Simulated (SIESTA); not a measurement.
```
ZrSc
1.0
    3.29926     0.00000     0.00000
   -1.64963     2.85725     0.00000
    0.00000     0.00000     5.18079
Zr Sc
1 1
Direct
  0.66667   0.33333   0.00965
  0.00000   0.00000   0.50000
```

Method of the run: SIESTA 5.4.2 with LDA PW92, numerical atomic orbitals DZP, PseudoDojo LDA standard norm-conserving potentials (rewritten from UPF to PSML).

The SCF cycle counts as converged only when the free energy changes by less than 1.0E-12 eV; the tests on the density matrix and the Hamiltonian are switched off. At most 150 iterations are allowed.

The set-up and first iterations of a SIESTA log for ZrSc (P3m1, 2 atoms in the cell):

```
reinit: Reading from file input.fdf

reinit: System Name: ZrSc
reinit: System Label: zrsc

coor:   Atomic-coordinates input format  =     Cartesian coordinates
coor:                                            (in Bohr units)

siesta: Atomic coordinates (Bohr) and species
siesta:      3.11736   1.79980   0.09449  1        1
siesta:      0.00000   0.00000   4.89513  2        2

siesta: System type = bulk

initatomlists: Number of atoms, orbitals, and projectors:      2    38    36

siesta: ******************** Simulation parameters ****************************
redata: Spin configuration                          = none
redata: Time-Reversal Symmetry                      = T
redata: Number of Atomic Species                    =        2
redata: Mesh Cutoff                                 =   400.0000 Ry
redata: Net charge of the system                    =     0.0000 |e|
redata: Min. number of SCF Iter                     =        0
   [... lines left out ...]
diag: Use parallel 2D distribution                  =   F
diag: Parallel block-size                           = 39
diag: Parallel distribution                         =     1 x     1
diag: Used triangular part                          = Lower
diag: Absolute tolerance                            =  0.100E-15
diag: Orthogonalization factor                      =  0.100E-05
diag: Memory factor                                 =  1.0000

superc: Internal auxiliary supercell:     7 x     7 x     5  =     245
superc: Number of atoms, orbitals, and projectors:    490   9310   8820

                        Single-point calculation

superc: Internal auxiliary supercell:     7 x     7 x     5  =     245
superc: Number of atoms, orbitals, and projectors:    490   9310   8820

outcell: Unit cell vectors (Ang):
        3.299264    0.000000    0.000000
       -1.649632    2.857246    0.000000
        0.000000    0.000000    5.180785

outcell: Cell vector modules (Ang)   :    3.299264    3.299264    5.180785
outcell: Cell angles (23,13,12) (deg):     90.0000     90.0000    120.0000
outcell: Cell volume (Ang**3)        :     48.8383
new_DM -- step:     1
Initializing Density Matrix...

Attempting to read DM from file... Failed...
DM filled with atomic data:

InitMesh: MESH = 36 x 36 x 64 = 82944
InitMesh: Mesh cutoff (required, used) =   400.000   421.765 Ry

stepf: Fermi-Dirac step function
        iscf     Eharris(eV)        E_KS(eV)     FreeEng(eV)     dDmax    Ef(eV) dHmax(eV)
   scf:    1    -2684.588510    -2693.058372    -2693.158203  1.595161 -4.749444  4.199537
   scf:    2    -2693.787025    -2693.466531    -2693.565470  0.071927 -4.915668  2.786074
   scf:    3    -2693.801755    -2693.692949    -2693.792172  0.077324 -5.119011  1.613180
   scf:    4    -2693.777215    -2693.770941    -2693.869570  0.047576 -5.255574  0.276009
   scf:    5    -2693.771495    -2693.773494    -2693.872204  0.007414 -5.247866  0.080174
```

### Question
How does the run end?

### Answer
The run ended unconverged after 150 iterations, and SIESTA aborted. The cycle itself had settled: the energies no longer change in any printed digit. But the free-energy tolerance of 1.0E-12 eV is close to the rounding limit of double precision for a total energy of this size, and it was not met. The fault lies in the threshold, not in the mixing. The log goes on:

```
   [... 141 lines left out ...]
   scf:  147    -2693.774148    -2693.774148    -2693.872821  0.000000 -5.251281  0.000000
   scf:  148    -2693.774148    -2693.774148    -2693.872821  0.000000 -5.251281  0.000000
   scf:  149    -2693.774148    -2693.774148    -2693.872821  0.000000 -5.251281  0.000000
   scf:  150    -2693.774148    -2693.774148    -2693.872821  0.000000 -5.251281  0.000000
SCF_NOT_CONV: SCF did not converge in maximum number of steps (required).
SCF_NOT_CONV: SCF did not converge in maximum number of steps (required).
Geom step, scf iteration, dDmax, dHmax:    0   150      0.000000     0.000000
Geom step, scf iteration, dDmax, dHmax:    0   150      0.000000     0.000000

ABNORMAL_TERMINATION
ABNORMAL_TERMINATION
Stopping Program from Node:    0
Stopping Program from Node:    0
```

The starting cell comes from a database of computed structures (which also holds hypothetical and non-ambient phases and stackings), without a prior relaxation at this level. Its lattice was rescaled by up to half a per cent. One atom was moved a little off its site on purpose. Values carry the incompleteness of an atom-centred basis.

The run was DFT, LDA PW92, numerical atomic orbitals DZP, PseudoDojo LDA standard norm-conserving potentials (rewritten from UPF to PSML). Main settings of its input:

| key | value |
|---|---|
| XC.functional | LDA |
| XC.authors | PW92 |
| potentials | PseudoDojo LDA standard |
| PAO.BasisSize | DZP |
| PAO.EnergyShift | 0.01 Ry |
| MeshCutoff | 400 Ry |
| kgrid.MonkhorstPack | 6 6 3 |
| OccupationFunction | FD |
| ElectronicTemperature | 1160.45 K |
| MaxSCFIterations | 150 |
| SCF.Mixer.Method | Broyden |
| SCF.Mixer.Weight | 0.2 |
| SCF.DM.Converge | false |
| SCF.H.Converge | false |
| SCF.FreeE.Converge | true |
| SCF.FreeE.Tolerance | 1.0E-12 eV |
